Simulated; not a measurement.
# Effect of H interstitial (started 2.06 Å from the nearest host atom) on BAs

The parent structure is a 24-atom supercell of BAs in the zinc blende structure (space group F-43m, No. 216; a = 4.768 Å) at its relaxed geometry.

It is then changed as follows: a neutral H interstitial (started 2.06 Å from the nearest host atom), atoms relaxed at fixed cell, starting from a slightly rattled geometry.

The values are results of PBEsol, without spin-orbit coupling, not measurements. k-mesh 4×3×4 (Γ-centred); smearing 0.01 eV (Fermi–Dirac).

Pressure: 1.2 GPa (base 0.0 GPa)
Gap of the supercell: zero (base 1.17 eV)
Total moment of the cell: 1.0 μB
Largest displacement of a host atom from its site in the perfect cell: 0.02 Å

Cost of the whole job for the changed cell (relaxation, final SCF and bands): around 13 core-minutes (rough).

Other magnetic orders, which the real material may have, were not ruled out. The cell is small, so the values are those of an ordered compound at a high defect concentration; dilute-limit values will differ. A case with no gap was solved on a k-mesh chosen for an insulator, which is coarse for it. The defect cell is spin-polarised and ends with 1.0 μB.
